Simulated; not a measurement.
**AlB2-type NbB2: lattice constant a by level of theory**

No measured value is used here.

| level (code) | value (Å) |
|---|---|
| LDA | 3.076 |
| PBE | 3.110 |
| PBEsol | 3.097 |
| PBE-D3(BJ) | … |
| PBE-D4 | 3.092 |
| r²SCAN | 3.103 |
| r²SCAN-D4 | 3.097 |
| r²SCAN+rVV10 | … |

Problem. Some entries are withheld; supply them.

Solution. 
- PBE-D3(BJ), value (Å): 3.084
- r²SCAN+rVV10, value (Å): 3.101

The program's density-functional and Hartree–Fock values are scalar-relativistic unless marked +SOC, with PAW data made under PBE.
